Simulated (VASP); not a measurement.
ZnO: energy against strain

ZnO (wurtzite, P6_3mc, 12.401 Å³/atom and stress up to 0.16 GPa in the relaxed cell, c along z) under a strain ε along c (axis z), the other axes held. PBE in VASP (plane waves, PAW), 600 eV, 12×12×6 Γ-centred mesh, Gaussian smearing 0.05 eV; ions are relaxed, or left where forces stay under 0.02 eV/Å, within the symmetry of each cell.

Here s stands for strain and y for E less E0.

```
strain (%)  E less E0 (meV/atom)
----------  --------------------
-1.50                       1.98
-1.00                       0.93
-0.50                       0.27
0.00                        0.00
0.50                        0.11
1.00                        0.61
1.50                        1.50
3.00                           ?
```

Q: Using a parabola, estimate the missing y at s = 3.00 from the other rows, showing the fit.

A: Least squares gives y = -0.003 - 0.1600·s + 0.7743·s². Residuals (row less fit): 0.001, -0.001, -0.001, 0.003, -0.001, -0.001, 0.001; standard error 0.002 (degrees of freedom: 4). Twice the quadratic coefficient over the volume, 2 × 0.7743 meV × 10⁴ × 0.1602 / 12.401 Å³, is the elastic constant C33 = 200.1 ± 0.2 GPa (± standard error of the fit, which holds the terms cut off). At the withheld row, y = -0.003 - 0.1600 × 3.0 + 0.7743 × 3.0² = 6.486 meV/atom. The calculation gives 6.40 meV/atom, 0.086 meV/atom below the prediction (1.3 % of the range of y in the table). The row lies outside the fitted rows, so this is an extrapolation. The scatter of the fitted rows lies at the last printed digit.

A polynomial of degree 3 through the 12 other runs of the series gives 6.43 there, closer to the calculated 6.40 than the parabola's 6.486, so smooth higher-order terms account for most of the miss. Rows are the converged runs of the series near zero and its far end; series whose fitted rows scatter by over a few per cent of the range, as at a crossing or softening among them, aren't shown in this form, nor equations of state whose B0' disagrees with the runs' pressures. Most that stay on the fit to the last digits aren't either.
